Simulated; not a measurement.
Consider the energy of one form of K3Mo(OF)3 over another. The value is E(A) − E(B), in meV per atom.

A: K3Mo(OF)3 (Fmm2), 10 atoms in the cell; this is a structure built by hand that this text hasn't matched to a measured one; spin state with PBE: run without spin, k-point mesh 8×8×8 on the run's own vectors.
```yaml
crystal:
  lattice:
    - [0.00000, 4.51539, 4.65743]
    - [4.37190, 0.00000, 4.65743]
    - [4.37190, 4.51539, 0.00000]
  atoms:
    - { symbol: K, position: [0.78495, 0.78495, 0.71505] }
    - { symbol: K, position: [0.28495, 0.28495, 0.21505] }
    - { symbol: K, position: [0.50628, 0.50628, 0.49372] }
    - { symbol: Mo, position: [0.01521, 0.01521, 0.98479] }
    - { symbol: F, position: [0.77389, 0.21724, 0.78276] }
    - { symbol: F, position: [0.21724, 0.77389, 0.22611] }
    - { symbol: O, position: [0.76904, 0.17158, 0.23096] }
    - { symbol: O, position: [0.17158, 0.76904, 0.82842] }
    - { symbol: O, position: [0.20405, 0.20405, 0.79595] }
    - { symbol: F, position: [0.77283, 0.77283, 0.22717] }
```

B: K3Mo(OF)3 (R3m), 10 atoms in the cell; this is a structure built by hand that this text hasn't matched to a measured one; spin state with PBE: run without spin, k-point mesh 8×8×8 on the run's own vectors.
```xyz
10
Lattice="3.1604 1.8247 5.2822 -3.1604 1.8247 5.2822 0.0000 -3.6493 5.2822" Properties=species:S:1:pos:R:3 pbc="T T T"
K      0.0000     0.0000     4.2745
K      0.0000     0.0000    12.2320
K      0.0000     0.0000     7.9567
Mo     3.1604    -1.8247    10.7799
O     -1.7789     1.0270     6.2592
F      1.8530    -1.0698     9.2843
O      0.0000    -2.0541     6.2592
F      0.0000     2.1396     9.2843
O      1.7789     1.0270     6.2592
F     -1.8530    -1.0698     9.2843
```

Plane-wave PAW calculations with the program, its default PAW set, cutoff 420 eV, 500 eV for r2SCAN. The structures are at rest with PBE; other levels are single points on them. HSE06 runs on coarser k-point meshes, mended by the PBE difference between the two meshes. Neutral cells; Fermi-Dirac smearing of at most 0.05 eV in the solids, energies taken to zero width. The lattices are those relaxed with PBE, so at other levels the solids can be strained, which adds to the spread. A dispersion term (D3(BJ), or D4 for r2SCAN) was computed beside these levels and is taken off wherever the name lacks it. No zero-point or thermal terms. Cells are local rest points, mostly with their start's symmetry. The d electrons get no Hubbard U. No phonons were computed, so the higher form may be unstable once its symmetry is let go.

Q: Estimate the value that r2SCAN returns for this input.

A: 91 meV/atom for A less B, so K3Mo(OF)3 (R3m) (B) lies lower.

Q: What do the other levels give, and how wide is the spread?

A: 
```json
[
 {"Method": "HSE06", "value (meV/atom)": "91", "less r2SCAN": "0"}
]
```

The levels shown span only 0 meV/atom, too little to tell them apart.
